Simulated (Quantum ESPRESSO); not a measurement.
# Variants of one calculation on MgSn₅ (P-62m, 6 atoms in the cell)

```xyz
6
Lattice="5.6587 0.0000 0.0000 -2.8293 4.9005 0.0000 0.0000 0.0000 5.6256" Properties=species:S:1:pos:R:3 pbc="T T T"
Mg     0.0000     0.0000     2.8128
Sn     3.7913     0.0000     0.0000
Sn     0.9337     1.6172     0.0000
Sn    -1.8956     3.2834     0.0000
Sn     2.8293     1.6335     2.8128
Sn     0.0000     3.2670     2.8128
```

Base run A: PBEsol, GBRV 1.5 ultrasoft (PBESOL) pseudopotentials (Quantum ESPRESSO 7.5), self-consistent single point.

Its settings: ecutwfc = 40 Ry; ecutrho = 200 Ry; occupations = smearing; smearing = gauss; degauss = 0.0036749 Ry; potentials = {Mg: mg_pbesol_v1.4.uspp.F.UPF, Sn: sn_pbesol_v1.4.uspp.F.UPF}; K_POINTS = automatic 6 6 5 0 0 0; conv_thr = 1e-10 Ry; mixing_beta = 0.5.

The starting cell comes from a database of computed structures (which also holds hypothetical and non-ambient phases and stackings), without a prior relaxation at this level. Its lattice was rescaled by a random factor within 2.5 % of one.

ΔF is the free energy per atom less that of run A. A dash stands where there is no value to compare (another energy zero or no entropy term, no result, no spin, no clean gap, or a mesh too coarse for one). Total energies depend on the potentials, the functional and any Hubbard or dispersion term, so they are compared only between runs that share all of them.

Run A gave: pressure (GPa) -1.56; largest force (eV/Å) 0.054; k-points 21.

Runs:
- B: conv_thr: 1e-10 Ry → 7.3e-05 Ry
- C: nbnd: default → 72
- D: vdw_corr: default → grimme-d3; dftd3_version: default → 4; dftd3_threebody: default → false [PBEsol-D3(BJ)]
- E: degauss: 0.0036749 Ry → 0.002205 Ry; K_POINTS: automatic 6 6 5 0 0 0 → automatic 7 7 6 0 0 0
- F: degauss: 0.0036749 Ry → 0.0018375 Ry
- G: lattice scaled by 1.015
- H: startingwfc: default → atomic
- I: mixing_beta: 0.5 → 0.2; mixing_mode: default → local-TF

What does run G change against A?

The free energy goes up by 18.2 meV/atom, the pressure goes from -1.56 to -3.37 GPa and the largest force goes from 0.054 to 0.031 eV/Å. The force change isn't resolved on this k-mesh: the denser mesh of run E shifts the force by more at a fixed lattice.

What does run E change against A?

The free energy rises by 6.2 meV/atom, the pressure goes from -1.56 to -1.22 GPa and the largest force goes from 0.054 to 0.018 eV/Å.

What does run D change against A?

The pressure goes from -1.56 to -3.96 GPa and the largest force moves little (0.054 to 0.053 eV/Å).

| run | ΔF (meV/atom) | pressure (GPa) | largest force (eV/Å) | k-points |
|---|---|---|---|---|
| A | 0.00 | -1.56 | 0.054 | 21 |
| B | 0.04 | 4.16 | 0.058 | 21 |
| C | 0.00 | -1.55 | 0.054 | 21 |
| D | – | -3.96 | 0.053 | 21 |
| E | 6.2 | -1.22 | 0.018 | 32 |
| F | 0.19 | -1.57 | 0.054 | 21 |
| G | 18.2 | -3.37 | 0.031 | 21 |
| H | 0.00 | -1.56 | 0.055 | 21 |
| I | 0.00 | -1.56 | 0.054 | 21 |
